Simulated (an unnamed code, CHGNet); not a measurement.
**Formation enthalpy of antifluorite Li2S: levels of theory against measurement**

Reference value: -1.52 eV/atom (measured, 298 K, no zero-point or thermal correction, sources range from -1.544 to -1.520; as tabulated in Zhang et al. (2018), doi:10.1038/s41524-018-0065-z).

```json
[
 {"level (code)": "CHGNet-r²SCAN (CHGNet)", "value (eV/atom)": "-1.497"},
 {"level (code)": "LDA (unnamed code)", "value (eV/atom)": "-1.428"},
 {"level (code)": "PBE (unnamed code)", "value (eV/atom)": "-1.358"},
 {"level (code)": "PBEsol (unnamed code)", "value (eV/atom)": "-1.358"},
 {"level (code)": "PBE-D3(BJ) (unnamed code)", "value (eV/atom)": "(withheld)"},
 {"level (code)": "PBE-D4 (unnamed code)", "value (eV/atom)": "(withheld)"},
 {"level (code)": "rVV10 (unnamed code)", "value (eV/atom)": "-1.440"}
]
```

**Question.** Complete the blanks.

**Answer.** 
- PBE-D3(BJ) (unnamed code), value (eV/atom): -1.446
- PBE-D4 (unnamed code), value (eV/atom): -1.384

Differences against the reference: CHGNet-r²SCAN +0.023 eV/atom, LDA +0.092 eV/atom, PBE +0.162 eV/atom, PBEsol +0.162 eV/atom, PBE-D3(BJ) +0.074 eV/atom, PBE-D4 +0.136 eV/atom, rVV10 +0.080 eV/atom.

Closest of these to the reference: CHGNet-r²SCAN (+0.023 eV/atom). Farthest off: PBE (+0.162 eV/atom), PBEsol (+0.162 eV/atom). Of these only CHGNet-r²SCAN lands within 0.05 eV/atom.

The measured value isn't corrected to a static lattice, so vibrations enter the comparison.  Each level is taken at its own relaxed cell. The unnamed code's density-functional and Hartree–Fock values are scalar-relativistic unless marked +SOC, with PAW data made under PBE.

Machine-learned potentials (CHGNet-r²SCAN) are trained on DFT data, which may include these solids.

Differences are worked out from the printed values.
